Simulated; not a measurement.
Abridged output:

```
Pseudopotential: La, paw, valence charge 11
Pseudopotential: Co, paw, valence charge 17
Pseudopotential: B, paw, valence charge 3
Crystal: 5 atoms, lattice volume = 64.118 Å³
Basis set: ecut = 420 eV, 1265 PW (Γ), exchange–correlation on 80×80×80 points (8 copies of the dense FFT grid, shifted against one another)
Bands: 31, of which v1, the nominal top of the filled ones, is band 26 counted from 1 (25 counted from 0)
Symmetry: 16 space group operations
k-points: 349 of 4096
Functional: x = pbesol(κ = 0.804, μ = 0.12345679012345678), c = pbesol(β = 0.046)
SCF iter   1: F=—  HF=-16655.207022 eV  |F-HF|=—  |Δ(HF+E_count)|=         —  Δρ=1.56e-2  dr2=9.57e-2  ethr=1.77e-3  ⟨swp⟩=4.2  Hψ=43139  notcnv=0
SCF iter   2: F=—  HF=-16655.193545 eV  |F-HF|=—  |Δ(HF+E_count)|=   1.35e-2  Δρ=3.01e-3  dr2=4.81e-3  ethr=1.88e-4  ⟨swp⟩=2.2  Hψ=21839  notcnv=0  defer=18
SCF 1 converged in 9 iterations: F = -16655.192010 eV  dr2 = 1.81e-10
SCF converged after 9 iterations
Free energy (F): -16655.192010 eV
Internal energy: -16655.174147 eV  (E = F + TS)
E sigma→0 (E₀):  -16655.183078 eV
Entropy (-TS):   -0.017863 eV (-3.573 meV/atom)
Fermi energy:    14.690256 eV
--- Forces (eV/Å), atoms counted from 1 ---
  atom   1  La     0.00000000     0.00000000     0.00000000
  atom   2  Co     0.00000000     0.00000000     0.00000000
  atom   3  Co     0.00000000     0.00000000     0.00000000
  atom   4  B      0.00000000    -0.00000000    -0.00171513
  atom   5  B     -0.00000000    -0.00000000     0.00171513
--- Stress (GPa, compression-positive) ---
        0.008885       0.000000       0.000000
        0.000000       0.008885      -0.000000
       -0.000000      -0.000000       0.009051
  P = ⅓ Tr σ = 0.0089 GPa (0.089 kbar)
```

**Question.** What was computed, and what are the main results?

**Answer.** LaCo2B2, 5 atoms in the cell, with PBEsol, no spin-orbit coupling. The last SCF converged to F = -16655.192010 eV, or -3331.0384 eV per atom, at a pressure of 0.01 GPa. The total energy compares only with runs of the same code, potentials and settings.

No phonon test of stability was made. Seeded moments were not kept for ↑↓ start, q = (0, 0, 0), 5 atoms. The final runs are not spin-polarised. The cell was made from LaCo2B2 (space group I4/mmm, No. 139; non-magnetic) by this change: ↑↓ start, q = (0, 0, 0), 5 atoms.
